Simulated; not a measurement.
Worked example: self-consistent single point of ZrAg2 (P1, 3 atoms in the cell) in the unnamed code.

Method: LDA (PW92) with spin-orbit coupling, PAW files made with PBE (plane waves; the unnamed code).

```yaml
crystal:
  lattice:
    - [-1.77167, 1.77167, 4.50492]
    - [1.77167, -1.77167, 4.50492]
    - [1.77167, 1.77167, -4.50492]
  atoms:
    - { symbol: Zr, position: [0.97749, 0.00404, 0.98575] }
    - { symbol: Ag, position: [0.67310, 0.67608, 0.01314] }
    - { symbol: Ag, position: [0.34941, 0.31988, 0.00111] }
```

Reference input (self-consistent single point, DFT, LDA (PW92), plane waves, PAW files made with PBE): basis.ecutwfc = 420 eV; kpoints.mp_grid.grid = 6 6 7; hamiltonian.xc = lda; hamiltonian.pseudopotentials = {kind: paw} (an earlier, softer set of the program's PAW files); scf.occupations.method = gaussian; scf.occupations.width = 0.1 eV. This run's input differs from it in these lines:

Unnamed-code input:
```diff
@@ -19,3 +19,6 @@
     paw: { folder: ./paw }
-    kind: paw
+    kind: paw_fr
+magnetization:
+  noncollinear: true
+  spin_orbit: true
 scf:
```

Output, abridged:

```
SCF iter   1: F=—  HF=-19005.357971 eV  |F-HF|=—  |Δ(HF+E_count)|=         —  Δρ=2.07e-1  dr2=3.97e1  dr2_m=0.00e0 (ungated)  ethr=3.10e-3  |M|=0.00e0 ∫|m|=0.00e0 μB  |m|>n=0.0e0 m-floor=0.0e0 τ_xc=0.0e0  β_m=0.30  ⟨swp⟩=8.6  Hψ=36633  notcnv=0
all-band conjugate gradients solve this SCF's bands
preconditioner: auto → Kerker (q_TF=auto, 2.673 Å⁻¹)
spin=Noncollinear: Kerker preconditioning applied to the charge; magnetization (m_x, m_y, m_z) channels mix plain (no charge-response kernel on spin).
   [... lines left out ...]
SCF iter   9: F=—  HF=-18999.500557 eV  |F-HF|=—  |Δ(HF+E_count)|=   4.20e-6  Δρ=3.02e-5  dr2=7.81e-7  dr2_m=0.00e0 (ungated)  ethr=7.15e-9  |M|=0.00e0 ∫|m|=0.00e0 μB  |m|>n=0.0e0 m-floor=0.0e0 τ_xc=0.0e0  β_m=0.91  ⟨swp⟩=2.0  Hψ=10432  notcnv=0  defer=344
SCF iter  10: F=-18999.500557 eV  HF=-18999.500557 eV  |F-HF|=1.46e-9  |Δ(HF+E_count)|=   1.36e-7  Δρ=3.29e-6  dr2=6.20e-9  dr2_m=0.00e0 (ungated)  ethr=2.00e-10  |M|=0.00e0 ∫|m|=0.00e0 μB  |m|>n=0.0e0 m-floor=0.0e0 τ_xc=0.0e0  ⟨swp⟩=9.1  Hψ=31358  notcnv=0
SCF 1 converged in 10 iterations: F = -18999.500557 eV  dr2 = 6.20e-9
Magnetization: |M| = 0.0000 μB,  M = (+0.0000, +0.0000, +0.0000) μB
Absolute magnetization: 0.0000 μB (∫|m|)
  site 0: m = (+0.0000, +0.0000, +0.0000) μB, |m| = 0.0000 μB  (R = 1.15 Å)
  site 1: m = (+0.0000, +0.0000, +0.0000) μB, |m| = 0.0000 μB  (R = 1.18 Å)
  site 2: m = (+0.0000, +0.0000, +0.0000) μB, |m| = 0.0000 μB  (R = 1.15 Å)
Free energy (F): -18999.500557 eV
Internal energy: -18999.491483 eV  (E = F + TS)
E sigma→0 (E₀):  -18999.496020 eV
Entropy (-TS):   -0.009074 eV (-3.025 meV/atom)
Fermi energy:    16.344446 eV
--- Forces (eV/Å), atoms counted from 1 ---
  atom   1  Zr    -0.16026997     0.49042366     0.23010316
  atom   2  Ag    -0.13505893    -0.13271387     0.28116088
  atom   3  Ag     0.29533068    -0.35771749    -0.51127407
--- Stress (GPa, compression-positive) ---
       -5.963939      -0.342037      -0.074751
       -0.342037      -6.251945       0.192655
       -0.074751       0.192655      -8.107922
  P = ⅓ Tr σ = -6.7746 GPa (-67.746 kbar)
  The stress holds the Pulay correction. Without it, at fixed plane waves, as pw.x and ABINIT print it: P = -6.8638 GPa
```

The run converged in 10 iterations. Against the reference run the pressure hardly changes (-6.68 to -6.77 GPa) and the largest force hardly changes (0.692 to 0.690 eV/Å).

The starting cell comes from a database of computed structures (which also holds hypothetical and non-ambient phases and stackings), without a prior relaxation at this level. Its atoms were displaced at random from the sites of space group no. 139. With a pressure of about -7 GPa the cell is away from its equilibrium volume at this level. The unnamed code's pressure includes its estimate of the finite-basis (Pulay) stress.

Cost on one core of a shared machine: roughly 3 min.
